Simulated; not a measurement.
Faces of beta tin in 1x1 cells, as slabs relaxed from ideal cuts; for each face the lowest of the symmetric, stoichiometric cuts and spin starts that were computed. The slabs keep the symmetry of their cuts; real faces may buckle, or reconstruct in larger cells. The thin (101) slab rearranged through all its layers on relaxing, so its relaxed γ and work function are not those of a face on bulk beta tin. In the (210) and (211) slabs, the outer atoms also moved far from their beta tin sites, so their relaxed values belong to rearranged slabs too. No spin-orbit coupling, no Hubbard U.

Computed with PBE (plane waves to 420 eV, PAW).

| face | cell area (Å²) | outermost plane spacing of the ideal cut (Å) | γ unrelaxed (J/m²) | γ relaxed (J/m²) | work function, top face (eV) |
|---|---|---|---|---|---|
| (100) | 19.15 | 2.97 | 0.43 | 0.42 | 4.11 |
| (101) | 20.05 | 2.13 | 0.78 | 0.38 | 4.00 |
| (110) | 13.54 | 2.10 | 0.52 | ? | 4.30 |
| (210) | 42.81 | 1.33 | 0.49 | 0.39 | ? |
| (211) | 27.72 | 1.54 | 0.56 | 0.39 | 4.11 |

Problem. Complete the blanks.

Solution. 
- (110), γ relaxed (J/m²): 0.51
- (210), work function, top face (eV): 4.04
